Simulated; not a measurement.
Substrate model: beta-cristobalite SiO2(111) with single silanols, 2x2 cell, lowest Si atoms H-capped and held; cell 10.3 x 10.3 Å at 60°; in-plane lattice constant set by hand; about 7 Å thick over the host's atoms, 24 atoms held. Level of theory: PBE-D3(BJ) (plane waves to 420 eV, PAW). Sampling: 1x1x1 k points. The slab states were run without spin polarisation. No spin-orbit coupling. No Hubbard U. Results hold for this slab, coverage and mesh. All energies are electronic energies at 0 K, without vibrations. Each state was relaxed from one prepared geometry.

One SiH4 a cell is brought to the surface left by an earlier step (WF6 exchanges a ligand with a surface O-H group and HF forms), after HF has left. Relaxed result near the molecule:

| atom | x (Å) | y (Å) | z (Å) |
|---|---|---|---|
| O(17) | 6.592 | 9.704 | 7.499 |
| O(41) | 8.543 | 5.607 | 7.182 |
| O(48) | 9.939 | -0.348 | 9.147 |
| H(49) | 9.634 | 0.362 | 9.737 |
| O(50) | 7.584 | 4.112 | 9.170 |
| O(54) | 10.066 | 8.600 | 9.214 |
| H(55) | 5.113 | 0.348 | 9.865 |
| W(a0) | 7.574 | 3.386 | 10.857 |
| F(a1) | 8.806 | 2.052 | 10.342 |
| F(a2) | 6.338 | 4.622 | 11.479 |
| F(a3) | 7.546 | 2.577 | 12.543 |
| F(a5) | 6.176 | 2.214 | 10.391 |
| F(a6) | 8.985 | 4.448 | 11.425 |
| Si(b0) | 7.388 | 7.936 | 10.889 |
| H(b1) | 7.365 | 7.096 | 9.660 |
| H(b2) | 7.441 | 9.382 | 10.529 |
| H(b3) | 6.167 | 7.671 | 11.705 |
| H(b4) | 8.590 | 7.579 | 11.702 |

Q: What is the adsorption energy against the free SiH4 and the slab before, and how much of it is dispersion?

A: -0.30 eV (negative: bound); the D3 term gives -0.29 eV of it. Its closest contacts to the rest of the cell: H(b2)...H(55) 2.91 Å, H(b4)...H(55) 3.02 Å, H(b1)...O(50) 3.03 Å.

The cristobalite slab is an idealised model of a hydroxylated silica surface, not a relaxed bulk phase.
